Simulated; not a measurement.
Base system: TiC in the rock salt structure (space group Fm-3m, No. 225; a = 4.2934 Å; relaxed with 0.1 eV smearing). Axes: x, y, z lie along the cube axes.

Method: PBEsol/PAW, spin-orbit coupling left out.

A first run, uniaxial strain ε_zz = −1.73 %, gives secant values C11 ≈ 610 GPa and C12 ≈ 130 GPa from its stress. A second run applies isotropic strain +1.33 %.

Problem. What does linear elasticity predict for the bulk modulus −ΔP/(ΔV/V₀) in the second run, and what does the run give?

Solution. Linear elasticity: (C11 + 2 C12)/3 = 290 GPa. The run gives 240 GPa; any difference comes from nonlinear terms at these strains and numerical noise.

No symmetry-breaking start was tried, so stability is untested. All final runs are without spin polarisation.
